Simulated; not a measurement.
**Unnamed-code run on ZnCu₂SnS₄ (I-4, 8 atoms in the cell): self-consistent single point**

Method: PBE, PAW files (plane waves; the unnamed code).

Input:

Unnamed-code input:
```yaml
# ZnCu2SnS4
crystal:
  lattice:
    - [-2.713801, 2.713801, 5.428526]
    - [2.713801, -2.713801, 5.428526]
    - [2.713801, 2.713801, -5.428526]
  atoms:
    - { symbol: Zn, position: [0.750000, 0.250000, 0.500000] }
    - { symbol: Cu, position: [0.000000, 0.000000, 0.000000] }
    - { symbol: Cu, position: [0.250000, 0.750000, 0.500000] }
    - { symbol: Sn, position: [0.500000, 0.500000, 0.000000] }
    - { symbol: S, position: [0.364320, 0.371240, 0.477580] }
    - { symbol: S, position: [0.628760, 0.106340, 0.993080] }
    - { symbol: S, position: [0.893660, 0.886740, 0.522420] }
    - { symbol: S, position: [0.113260, 0.635680, 0.006920] }
kpoints:
  mp_grid: { grid: [4, 4, 4] }
hamiltonian:
  xc: pbe
  pseudopotentials: { paw: { folder: ./paw }, kind: paw }
scf:
  occupations: { method: fermi_dirac, width: 0.1 }
output:
  forces: true
  eigenvalues: true
  stress: true
```

The program printed (abridged):

```
WARN basis.ecutwfc = 420 eV, the default
WARN dft: RAYON_NUM_THREADS=1 ignored (pool sized by the plan → 1); use --threads N
Pseudopotentials: kind: paw
Pseudopotential: Zn, paw, valence charge 12
Pseudopotential: Cu, paw, valence charge 19
Pseudopotential: Sn, paw, valence charge 14
Pseudopotential: S, paw, valence charge 6
Crystal: 8 atoms, lattice volume = 159.918 Å³
Basis set: ecut = 420 eV, 3083 PW (Γ), exchange–correlation on 90×90×90 points (8 copies of the dense FFT grid, shifted against one another)
Bands: 53, of which v1, the nominal top of the filled ones, is band 44 counted from 1 (43 counted from 0)
Symmetry: 4 space group operations
Space group: I-4 (ITA 82), of the structure as read, at distance tolerance 5.4e-5 Å
k-points: 14 of 64 (time reversal used)
Initial density: superposition of atomic densities (chi_scale 0.1, normalization cell, long waves kept (reshape's long-wave potential 0.01 eV rms))
Initial wavefunctions: pseudopotential atomic-orbital guess
Eigensolver: davidson
Functional: x = pbe(κ = 0.804, μ = 0.2195149727645171), c = pbe(β = 0.06672455060314922)
SCF iter   1: F=—  HF=-26206.020121 eV  |F-HF|=—  |Δ(HF+E_count)|=         —  Δρ=3.99e-2  dr2=2.06e0  ethr=3.10e-3  ⟨swp⟩=8.9  Hψ=3351  notcnv=0  defer=1
all-band conjugate gradients solve this SCF's bands
preconditioner: auto → Resta (q_TF=auto, 2.470 Å⁻¹)
SCF iter   2: F=—  HF=-26205.723117 eV  |F-HF|=—  |Δ(HF+E_count)|=   2.97e-1  Δρ=1.83e-2  dr2=5.81e-1  ethr=2.34e-3  ⟨swp⟩=2.1  Hψ=1318  notcnv=0  defer=28
preconditioner: auto → Kerker (q_TF=auto, 2.470 Å⁻¹)
SCF iter   3: F=—  HF=-26205.678734 eV  |F-HF|=—  |Δ(HF+E_count)|=   4.44e-2  Δρ=1.45e-2  dr2=2.14e-1  ethr=6.60e-4  ⟨swp⟩=3.0  Hψ=1378  notcnv=0  defer=31
SCF iter   4: F=—  HF=-26205.616396 eV  |F-HF|=—  |Δ(HF+E_count)|=   6.23e-2  Δρ=3.60e-3  dr2=1.59e-2  ethr=2.44e-4  ⟨swp⟩=2.0  Hψ=1183  notcnv=0  defer=31
SCF iter   5: F=—  HF=-26205.621720 eV  |F-HF|=—  |Δ(HF+E_count)|=   5.32e-3  Δρ=1.10e-3  dr2=3.62e-3  ethr=1.80e-5  ⟨swp⟩=2.2  Hψ=1231  notcnv=0  defer=28
SCF iter   6: F=—  HF=-26205.623806 eV  |F-HF|=—  |Δ(HF+E_count)|=   2.09e-3  Δρ=9.36e-4  dr2=1.32e-3  ethr=4.11e-6  ⟨swp⟩=2.0  Hψ=1092  notcnv=0  defer=28
SCF iter   7: F=—  HF=-26205.623721 eV  |F-HF|=—  |Δ(HF+E_count)|=   8.49e-5  Δρ=3.34e-4  dr2=1.60e-4  ethr=1.50e-6  ⟨swp⟩=2.0  Hψ=1085  notcnv=0  defer=28
SCF iter   8: F=—  HF=-26205.623882 eV  |F-HF|=—  |Δ(HF+E_count)|=   1.61e-4  Δρ=9.82e-5  dr2=2.08e-5  ethr=1.81e-7  ⟨swp⟩=2.0  Hψ=1148  notcnv=0  defer=28
SCF iter   9: F=—  HF=-26205.623951 eV  |F-HF|=—  |Δ(HF+E_count)|=   6.93e-5  Δρ=3.21e-5  dr2=2.43e-6  ethr=2.36e-8  ⟨swp⟩=2.0  Hψ=1211  notcnv=0  defer=28
SCF iter  10: F=—  HF=-26205.623952 eV  |F-HF|=—  |Δ(HF+E_count)|=   8.11e-7  Δρ=1.48e-5  dr2=4.56e-7  ethr=2.77e-9  ⟨swp⟩=2.0  Hψ=1218  notcnv=0  defer=28
SCF iter  11: F=—  HF=-26205.623952 eV  |F-HF|=—  |Δ(HF+E_count)|=   2.99e-9  Δρ=1.15e-5  dr2=1.58e-7  ethr=1.14e-10  ⟨swp⟩=13.7  Hψ=3778  notcnv=0
SCF iter  12: F=-26205.623952 eV  HF=-26205.623952 eV  |F-HF|=3.58e-8  |Δ(HF+E_count)|=   1.81e-9  Δρ=5.73e-6  dr2=4.64e-8  ethr=1.14e-10  ⟨swp⟩=5.0  Hψ=2656  notcnv=0
SCF 1 converged in 12 iterations: F = -26205.623952 eV  dr2 = 4.64e-8
SCF converged after 12 iterations
Free energy (F): -26205.623952 eV
Harris-Foulkes:  -26205.623952 eV  (|F-HF|=3.58e-8)
Internal energy: -26205.612191 eV  (E = F + TS)
E sigma→0 (E₀):  -26205.618071 eV
Entropy (-TS):   -0.011761 eV (-1.470 meV/atom)
Fermi energy:    8.257362 eV
--- Per-component energies (eV) ---
  E_band       = -1103.884652
  E_kinetic    = 1259.738164
  E_local      = -16280.518817  (includes V_loc(G=0)·N_el)
  E_nonlocal   = 2895.199457
  E_hartree    = 6968.845045
  E_xc         = -695.481129
  E_vxc        = -637.160224  (∫ρ·V_xc dr)
  E_paw        = -12339.679717  (= ΣΔE_a)
  E_vpaw       = -2278.838643  (= ΣTr[D̂ρ^β])
  E_aug_tail   = 0.002052  (compensation charges beyond the density's cutoff)
  E_ewald      = -8013.717245
  E_smearing   = -0.011761  (= −TS)
  E_closure    = -0.000000  (closes the sum)
  Σ components = -26205.623952   (vs F -26205.623952, Δ=0.00e0)
--- Forces (eV/Å), atoms counted from 1 ---
  atom   1  Zn     0.00000000     0.00000000     0.00000000
  atom   2  Cu     0.00000000     0.00000000     0.00000000
  atom   3  Cu     0.00000000     0.00000000     0.00000000
  atom   4  Sn     0.00000000     0.00000000     0.00000000
  atom   5  S     -0.06846909    -0.12002496     0.08097569
  atom   6  S     -0.12002496     0.06846909    -0.08097569
  atom   7  S      0.06846909     0.12002496     0.08097569
  atom   8  S      0.12002496    -0.06846909    -0.08097569
  max |Σ_I F_I| component: 6.94e-17 eV/Å
--- Stress (GPa, compression-positive) ---
        1.767521       0.000000      -0.000000
       -0.000000       1.767521      -0.000000
       -0.000000      -0.000000       1.736568
  P = ⅓ Tr σ = 1.7572 GPa (17.572 kbar)
  The stress holds the Pulay correction. Without it, at fixed plane waves, as pw.x and ABINIT print it: P = 1.6993 GPa
--- Band table (eV; the first three rows and the last of 14) ---
  k-point 0: bands = ["-103.6484", "-103.6306", "-61.0988", "-61.0381", "-61.0381", "-61.0173", "-61.0173", "-61.0043", "-14.2291", "-14.2247", "-14.2247", "-14.1504", "-14.1448", "-6.4831", "-4.9855", "-4.9694", "-4.9694", "0.0016", "0.9102", [...]
  k-point 1: bands = ["-103.6484", "-103.6306", "-61.0988", "-61.0381", "-61.0381", "-61.0173", "-61.0173", "-61.0043", "-14.2296", "-14.2251", "-14.2249", "-14.1498", "-14.1446", "-6.1688", "-5.2164", "-5.1223", "-5.0017", "0.0839", "0.9162", [...]
  k-point 2: bands = ["-103.6484", "-103.6306", "-61.0988", "-61.0381", "-61.0381", "-61.0173", "-61.0173", "-61.0043", "-14.2302", "-14.2254", "-14.2250", "-14.1492", "-14.1444", "-5.7076", "-5.3074", "-5.2790", "-5.2595", "-0.0512", "0.8902", [...]
  k-point 13: bands = ["-103.6484", "-103.6307", "-61.0988", "-61.0381", "-61.0381", "-61.0173", "-61.0173", "-61.0043", "-14.2292", "-14.2245", "-14.2245", "-14.1505", "-14.1448", "-5.9892", "-5.6645", "-4.9839", "-4.9839", "-0.0928", "0.8821", [...]
```

The run converged in 12 iterations.

The starting cell comes from a database of computed structures (which also holds hypothetical and non-ambient phases and stackings), without a prior relaxation at this level. Its lattice was rescaled by a random factor within 2.5 % of one. Spin polarisation is off. The unnamed code's pressure includes its estimate of the finite-basis (Pulay) stress. A gap is left out here, as mesh or smearing make it unsure.
